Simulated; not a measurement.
Starting geometry of a relaxation of a model of hydrogenated amorphous carbon (C₆₀H₂₄), as a relaxation without the moments of this run left it. It is a model cell: composition and starting density were chosen by hand, and all elements were melted together.

```
CELL_PARAMETERS angstrom
      9.47183     0.31345     0.22434
      0.31345     9.19377    -0.02023
      0.22434    -0.02023     9.40667
ATOMIC_POSITIONS crystal
  C  0.65873 0.53409 0.20980
  C  0.53473 0.73127 0.70613
  C  0.37657 0.15966 0.79987
  C  0.01767 0.91582 0.85697
  C  0.56378 0.62221 0.45248
  C  0.12358 0.61784 0.74130
  C  0.35415 0.18380 0.16993
  C  0.54104 0.73793 0.55071
  C  0.91638 0.02083 0.81418
  C  0.06345 0.98769 0.27491
  C  0.92088 0.54662 0.16070
  C  0.95946 0.45695 0.66842
  C  0.56822 0.47451 0.49810
  C  0.30177 0.16367 0.31425
  C  0.52652 0.89945 0.25320
  C  0.18416 0.75256 0.32859
  C  0.48946 0.87124 0.75003
  C  0.63338 0.78482 0.25021
  C  0.22891 0.57040 0.97115
  C  0.88164 0.16490 0.87952
  C  0.10455 0.47276 0.68419
  C  0.20667 0.41330 0.32813
  C  0.72783 0.39891 0.84636
  C  0.47670 0.96963 0.63657
  C  0.18941 0.33095 0.66689
  C  0.34332 0.32496 0.11713
  C  0.33991 0.04370 0.39752
  C  0.27379 0.26258 0.76083
  C  0.15970 0.66725 0.87428
  C  0.13876 0.25437 0.53463
  C  0.21726 0.27684 0.39119
  C  0.82907 0.28091 0.79047
  C  0.47221 0.91863 0.88628
  C  0.99323 0.22684 0.54249
  C  0.50343 0.88418 0.51134
  C  0.91161 0.17113 0.43421
  C  0.96305 0.11390 0.29062
  C  0.58392 0.62960 0.80945
  C  0.81251 0.51037 0.24500
  C  0.45580 0.94446 0.38140
  C  0.40686 0.06510 0.07376
  C  0.64500 0.49069 0.75704
  C  0.58000 0.67522 0.96243
  C  0.91777 0.15385 0.16017
  C  0.90843 0.31437 0.65697
  C  0.51759 0.82839 0.99805
  C  0.83354 0.98269 0.70133
  C  0.48058 0.92803 0.11747
  C  0.21773 0.71832 0.18854
  C  0.06855 0.79992 0.92285
  C  0.24811 0.58127 0.11744
  C  0.60937 0.65300 0.31118
  C  0.92635 0.19999 0.02620
  C  0.61330 0.42328 0.62501
  C  0.40806 0.06210 0.92245
  C  0.63764 0.55751 0.05013
  C  0.70397 0.43025 0.98920
  C  0.10436 0.88565 0.37150
  C  0.27200 0.44137 0.19213
  C  0.44609 0.11593 0.66301
  H  0.85466 0.87957 0.64469
  H  0.90733 0.58181 0.05163
  H  0.79728 0.19164 0.44965
  H  0.98963 0.29677 0.02068
  H  0.25434 0.46282 0.92328
  H  0.54965 0.39156 0.41935
  H  0.62672 0.30485 0.63074
  H  0.70539 0.78114 0.15635
  H  0.13946 0.49793 0.38265
  H  0.73683 0.04722 0.68012
  H  0.20490 0.80752 0.11368
  H  0.02680 0.53747 0.19773
  H  0.05624 0.69886 0.68705
  H  0.01462 0.77832 0.02685
  H  0.74861 0.35207 0.06313
  H  0.20793 0.67564 0.41307
  H  0.39234 0.34400 0.01268
  H  0.82969 0.47253 0.35319
  H  0.44540 0.19576 0.57822
  H  0.28247 0.04446 0.50021
  H  0.07102 0.90005 0.48359
  H  0.88651 0.54669 0.70667
  H  0.09860 0.96902 0.16412
  H  0.60371 0.43574 0.23710
```

These are PBE-D3(BJ), scalar-relativistic without spin-orbit coupling (plane waves to 420 eV, PAW) values and carry that method's errors. Sampling: one k-point at (1/4, 1/4, 1/4); Fermi-Dirac width 0.01 eV; collinear spin, started from moments on atoms (at the end a net moment of 0.0 μB, with unpaired spins of both signs, a broken-symmetry state; no other order was tried). The cell may change its volume and shape.

Cut-offs for bonds: C-C 1.72 Å, C-H 1.30 Å, H-H 0.90 Å.

Q: What does the relaxation do?

A: The energy falls by 0 meV/atom in 8 steps, and the largest force component goes from 0.22 to 0.029 eV/Å. Self-consistency was reached. The volume changes by +0.6 %, to 822.9 Å³ (the energy change holds a step of up to some meV/atom where a fresh plane-wave basis is taken at the new cell). Stress components of up to 0.0 GPa stay. Mean coordination at one set of cut-offs (metal atoms count anions alone where O, N, F or Cl are present): C 2.97 to 2.97, H 1.00 to 1.00.

Q: Which 6 atoms move most, and how (Å, apart from the cell's own change and a common shift)?

A: 
```
atom     dx     dy     dz
----  -----  -----  -----
C44    0.10   0.08  -0.07
H61   -0.06  -0.08   0.10
H64    0.07   0.06  -0.10
C53    0.08   0.06  -0.06
C37    0.07   0.07  -0.07
C36    0.05   0.07  -0.07
```
